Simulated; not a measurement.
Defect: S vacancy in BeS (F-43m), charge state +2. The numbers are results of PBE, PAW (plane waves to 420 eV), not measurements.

Cell of 64 host sites held at the relaxed PBE lattice; a 2×2×2 k-point mesh shifted by half a step; Fermi-Dirac width 0.01 eV, spin-restricted; finite-size errors left in. Static, classical nuclei. The charge state is imposed; whether it is stable for some Fermi level was not computed. Forms of the defect that were not tried may lie lower.

Relaxed starting cell (atoms counted from 1):

```xyz
63
Lattice="9.7521 0.0000 0.0000 0.0000 9.7521 0.0000 0.0000 0.0000 9.7521" Properties=species:S:1:pos:R:3 pbc="T T T"
Be    -0.3097    -0.3052    -0.2944
Be    -0.0001     0.0053     4.9112
Be     0.0003     4.8999     0.0162
Be    -0.0175     4.8955     4.9063
Be     4.8948     0.0054     0.0161
Be     4.8905    -0.0127     4.9060
Be     4.8909     4.8957    -0.0028
Be     4.8734     4.8780     4.8885
S      1.2127     1.2175     6.1039
S      1.2127     6.0936     1.2278
S      1.2128     6.0937     6.1042
S      6.0886     1.2174     1.2279
S      6.0885     1.2173     6.1044
S      6.0887     6.0938     1.2277
S      6.0886     6.0936     6.1038
Be    -0.3094     2.7405     2.7517
Be     0.0009     2.4297     7.2975
Be     0.0004     7.2865     2.4401
Be    -0.0179     7.2919     7.3026
Be     4.8955     2.4300     2.4401
Be     4.8905     2.4477     7.3029
Be     4.8903     7.2923     2.4575
Be     4.8735     7.3086     7.3192
S      1.2282     3.6621     3.6728
S      1.1979     3.6618     8.5360
S      1.1973     8.5254     3.6726
S      1.2275     8.5253     8.5359
S      6.0860     3.6546     3.6652
S      6.0920     3.6547     8.5431
S      6.0916     8.5326     3.6652
S      6.0853     8.5323     8.5431
Be     2.7344    -0.3046     2.7512
Be     2.4245     0.0054     7.2974
Be     2.4250     4.9009     2.4402
Be     2.4432     4.8953     7.3029
Be     7.2821     0.0054     2.4401
Be     7.2868    -0.0130     7.3030
Be     7.2871     4.8950     2.4573
Be     7.3038     4.8784     7.3192
S      3.6568     1.2325     3.6725
S      3.6565     1.2027     8.5362
S      3.6500     6.0909     3.6650
S      3.6499     6.0967     8.5430
S      8.5203     1.2028     3.6726
S      8.5208     1.2321     8.5360
S      8.5276     6.0962     3.6653
S      8.5276     6.0904     8.5429
Be     2.7352     2.7403    -0.2943
Be     2.4254     2.4297     4.9115
Be     2.4249     7.2872     0.0159
Be     2.4428     7.2920     4.9057
Be     7.2826     2.4293     0.0161
Be     7.2868     2.4474     4.9061
Be     7.2867     7.2917    -0.0030
Be     7.3040     7.3091     4.8887
S      3.6572     3.6623     1.2427
S      3.6500     3.6547     6.1016
S      3.6563     8.5258     1.2138
S      3.6498     8.5324     6.1069
S      8.5208     3.6615     1.2136
S      8.5275     3.6547     6.1070
S      8.5204     8.5252     1.2426
S      8.5274     8.5324     6.1014
```
Cell charge +2.

End state 1 differs by these moves (Å; atoms that move under 0.08 Å are left out):

```
atom  element     Δx     Δy     Δz
----  -------  -----  -----  -----
1          Be   0.31   0.28   0.30
3          Be  -0.31   0.28   0.30
16         Be   0.31  -0.30  -0.28
17         Be  -0.31  -0.30  -0.28
25          S   0.00  -2.45   2.45
32         Be  -0.29   0.28  -0.28
35         Be   0.29   0.28  -0.28
48         Be   0.00  -0.61   0.61
```

Question: What forward and backward barriers to end state 1 does PBE, PAW give?

Answer: forward 2.29 eV, backward 2.29 eV; at the saddle point atom 25 has neighbours Be at 1.95, 2 Be at 2.31 Å. The program found a first-order saddle point.
